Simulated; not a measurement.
Start from AlN in the zinc blende structure (space group F-43m, No. 216; a = 4.403 Å). Axes: x, y, z lie along the cube axes.

Calculations: Kohn–Sham DFT with the PBE functional, run with PAW and 420 eV plane waves, spin-orbit coupling left out.

Now apply this change: uniaxial strain ε_zz = +2.00 %, all other strain components held at zero; the atoms relax in the strained cell.

Predict the stress tensor and what it implies for the stiffness.

Stress of the strained cell less that of the base (GPa, compression positive):
```
  -2.76    0.00    0.00
   0.00   -2.76    0.00
   0.00    0.00   -5.58
```

Then −Δσ_ii/ε with ε = 0.0200 gives secant stiffness values (nonlinear terms included at this strain): C33 ≈ 279 GPa, C13 ≈ 138 GPa and C23 ≈ 138 GPa.

No phonon test of stability was made. This is not the structure that AlN has at room temperature and ambient pressure.
